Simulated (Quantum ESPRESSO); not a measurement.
Quantum ESPRESSO 7.5, DFT, PBE, plane waves, SSSP 1.1.2 efficiency PBE: hBN sheet, 2x2, atoms displaced (B4N4), 8 atoms. Basis and mesh were picked for this test and aren't claimed converged.

```json
{
  "cell": "5.01, 5.01, 20.00 Å; 90, 90, 120°",
  "distance_to_the_nearest_atom": "1.40 to 1.44 Å",
  "task": "scf",
  "k mesh": "3×3×1",
  "ecutwfc": "45 Ry",
  "ecutrho": "360 Ry",
  "occupations": "fixed",
  "conv_thr": "8e-09 Ry",
  "tprnfor": "true",
  "tstress": "false",
  "k-point pools (-nk)": "2",
  "diagonalization": "david (default)",
  "k-points computed": "5",
  "bands": "16",
  "electrons": "32",
  "G-vectors of the density": "338341",
  "FFT grid": "60×60×240"
}
```

Settings of this run: mixing_mode = TF, mixing_beta = 0.7, mixing_ndim = 8; 8 ranks.

```
SCF iteration  band solver's avg # of iterations (first pass)  estimated scf accuracy (Ry)
-------------  ----------------------------------------------  ---------------------------
1                                                         2.0                   1.65456712
2                                                         2.0                   0.16172003
3                                                         3.6                   0.08670385
4                                                         4.6                   0.11584516
5                                                         2.0                   0.02435452
6                                                         5.0                   0.03095493
7                                                         1.0                   0.01586122
8                                                         4.6                   0.02000671
9                                                         1.0                   0.00744029
10                                                        5.6                   0.03012371
11                                                        4.6                   0.00141826
12                                                        4.8                   0.00410891
13                                                        4.6                   0.00102053
14                                                        1.0                   0.00065876
15                                                        1.8                   0.00044066
16                                                        1.0                   0.00019469
17                                                        1.4                   0.00006045
18                                                        3.4                   0.00004121
19                                                        1.2                   0.00001138
20                                                        4.2                   0.00000201
21                                                        3.2                   0.00000029
22                                                        3.2                   0.00000011
23                                                        2.0                   0.00000006
24                                                        2.0                   0.00000004
25                                                        2.4                   0.00000002
26                                                        2.4                   0.00000001
27                                                        1.2                   0.00000001
28                                                        1.8                      8.4E-09
29                                                        1.0                      6.1E-09
```

It converged after 29 SCF iterations.

Task: Which change of one setting makes this cycle converge in far fewer steps?

Result: One answer among several that fit: mixing_mode = plain (default) (15 SCF iterations) or mixing_mode = local-TF (16 SCF iterations), all else kept. The other changes of this size gave: mixing_beta = 1 (27); mixing_beta = 0.4 (35); mixing_beta = 0.2 (50); mixing_beta = 0.1 (71). The first change moves the result by: energy under 0.001 meV/atom, forces (largest component) 0.14 meV/Å. Counts are of single runs.
